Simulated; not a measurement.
In a bare Mg wire along [11-20], 9 atoms a period, spin-degenerate bands cross the Fermi level 7 times between Γ and the zone edge.

Computed with PBE (plane waves to 420 eV, PAW). Mesh 1×1×20. No spin polarisation. Isolated but for its images some 11 Å away. An idealised model, cut from the bulk lattice. Symmetry and one short period hold its shape; lower forms weren't sought.

Task: What are the conductance and the two-terminal resistance of a perfect, endless piece?

Result: Each crossing on the half of the zone with k > 0 has a partner at −k, so it gives one mode in each direction. Counting spin there are 14 modes, each carrying e²/h = 38.74 μS. G = 14 × 38.74 = 542.4 μS and R = 1/G = 1.84 kΩ, whatever the length. Scattering by phonons, roughness and contacts can only raise R.
